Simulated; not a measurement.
## A constructed model of the (100) surface of rock-salt TiC (in the relaxation the C atoms of the top TiC plane left it and rose 2.7 Å into the Mo layer, so the relaxed slab ends in a mixed Mo–C layer over a plane of Ti alone), a layer of Mo, one atom over each Ti (bottom of the slab: a bare face, its two planes held)

Calculation: PBE (plane waves to 420 eV, PAW).

Model: 13-atom slab, 14.1 Å thick at the start with caps and adatoms, 12x12x1 mesh, Fermi-Dirac 0.1 eV, dipole correction, 4 atoms held, the rest relaxed; symmetry of the start imposed; no spin, no spin-orbit, no U. In PBE it lies 1.71 eV a 1x1 cell over the lowest computed structure of the same composition (a layer of Mo, one atom over each C).

- work function of the top face = 4.93 eV
- energy released by relaxation = 1.64 eV
- cost = very roughly 19 core-minutes
